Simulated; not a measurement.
Consider Si (space group Ia-3, No. 206; a = 6.6583 Å).

The values are results of PBE, no SOC, earlier PAW set, not measurements.

One change was made to it. Results:

```json
[
 {"quantity": "density", "base": "2.53 g/cm³", "after": "2.54 g/cm³"},
 {"quantity": "shortest interatomic distance", "base": "2.341 Å", "after": "2.339 Å"}
]
```

Problem. Which of these changes matches the shifts?
A. pressure 0.3 GPa
B. pressure 10 GPa
C. pressure 5 GPa
D. pressure 7.5 GPa

Solution. A, pressure 0.3 GPa. For comparison, the density in the other runs: pressure 10 GPa gives 2.78 g/cm³; pressure 7.5 GPa gives 2.73 g/cm³; pressure 5 GPa gives 2.67 g/cm³.

Load acts through the strain it causes; cell and atoms are relaxed under it. Whether these cells are dynamically stable was not tested. No other phases were tried under pressure. This is not the structure that Si has at room temperature and ambient pressure.
